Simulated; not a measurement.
**How the smallest direct gap on the k points sampled of cubic perovskite RbCaF3 (cubic form, which distorts at low temperature) moves with the method**

No measured value is used here.

```csv
level (code),value (eV),cell (Å³/atom)
LDA+SOC,?,17.65
BLYP,?,17.65
PBE+SOC,6.74,17.65
PBEsol+SOC,6.57,17.65
RPBE,7.08,17.65
r²SCAN+SOC,?,17.65
B3LYP (VWN-RPA form),9.05,17.65
HSE06+SOC,8.78,17.65
PBE0,9.48,17.95
r²SCAN0,10.06,17.65
```

Question: Some entries are withheld; supply them.

Answer: 
- LDA+SOC, value (eV): 6.37
- BLYP, value (eV): 6.83
- r²SCAN+SOC, value (eV): 7.53

Computed values are for a static lattice. Spin–orbit coupling is included only where a level's name says +SOC; with heavier elements it mostly lowers gaps and can invert bands.  PBE0: the relaxation could not lower the start's symmetry, so the cell can be a saddle point above a distorted one. Values are at a fixed cell, not relaxed at this level and not confirmed as the measured one; PBE0 at the level's own relaxed cell. Cutoffs and k meshes differ between the levels. The program's density-functional and Hartree–Fock values are scalar-relativistic unless marked +SOC, with PAW data made under PBE.
